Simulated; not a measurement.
## Stacking variants in hypothetical R-3m CuF2

The parent structure is CuF2 in the CdCl2 type structure (space group R-3m, No. 166; ferromagnetic; a hypothetical phase, not in the database extracts checked; layered, stacked along the Cartesian z axis).

```xyz
3
Lattice="1.5943 0.9204 4.1126 -1.5943 0.9204 4.1126 0.0000 -1.8409 4.1126" Properties=species:S:1:pos:R:3 pbc="T T T"
Cu     0.0000     0.0000     0.0000
F      0.0000     0.0000     3.2012
F      0.0000     0.0000     9.1366
```

Each stacking is relaxed in cell and positions but keeps its threefold symmetry, so the Jahn–Teller distortion expected of Cu²⁺ is left out; a/√3 is a third of the long diagonal of a hexagonal layer's cell, and shifts in brackets are in units of the in-plane vectors.

All numbers come from Kohn–Sham DFT with the PBE-D3(BJ) functional, run with PAW and 420 eV plane waves, without spin-orbit coupling.

Notes on the quantities. energy relative to the base: σ→0; to 0.01 eV only: unlike meshes or grids.

| case | density | energy relative to the base |
|---|---|---|
| base | 4.66 g/cm³ | 0.00 eV/atom |
| one layer a cell, next layer not shifted, start P-3m1 | 4.56 g/cm³ | +0.01 eV/atom |
| two layers a cell, second shifted by a/√3 one way, start P-3m1 | 4.33 g/cm³ | +0.01 eV/atom |
| one layer a cell, next layer shifted by a/√3 one way, start R-3m | 4.05 g/cm³ | +0.02 eV/atom |
| two layers a cell, second turned by 180° and shifted by a/√3 one way, start P6_3mc | 4.62 g/cm³ | 0.00 eV/atom |
| two layers a cell, second turned by 180° and not shifted, start P6_3/mmc | 4.05 g/cm³ | +0.02 eV/atom |

No phonon test of stability was made. No Hubbard U is applied and the magnetic state is the run's own (CuF2 ferromagnetic); small cells can't hold the antiferromagnetic order that many such compounds have, so gaps and moments can be off.
